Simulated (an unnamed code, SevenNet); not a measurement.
# How the formation enthalpy of Al₂Cu (I4/mcm, No. 140) moves with the method

No measured value is used here.

```
level (code)           value (eV/atom)
---------------------  ---------------
SevenNet-0 (SevenNet)           -0.172
LDA (unnamed code)                    -0.189
PBE (unnamed code)                    -0.163
PBEsol (unnamed code)                 -0.175
PBE-D3(BJ) (unnamed code)             -0.143
PBE-D4 (unnamed code)                 -0.145
rVV10 (unnamed code)                  -0.137
r²SCAN (unnamed code)                 -0.160
HSE06 (unnamed code)                  -0.150
PBE0 (unnamed code)                   -0.160
```

HSE06 and PBE0: hybrids on metals are sensitive to the k mesh and can open a false gap. The PBE0 run has no spin polarisation, which suits Al₂Cu, a non-magnetic metal. Each level is taken at its own relaxed cell. Cutoffs and k meshes differ between the levels. The unnamed code's density-functional and Hartree–Fock values are scalar-relativistic unless marked +SOC, with PAW data made under PBE.

Machine-learned potentials (SevenNet-0) are trained on DFT data, which may include these solids.

The unnamed code is an electronic-structure program.
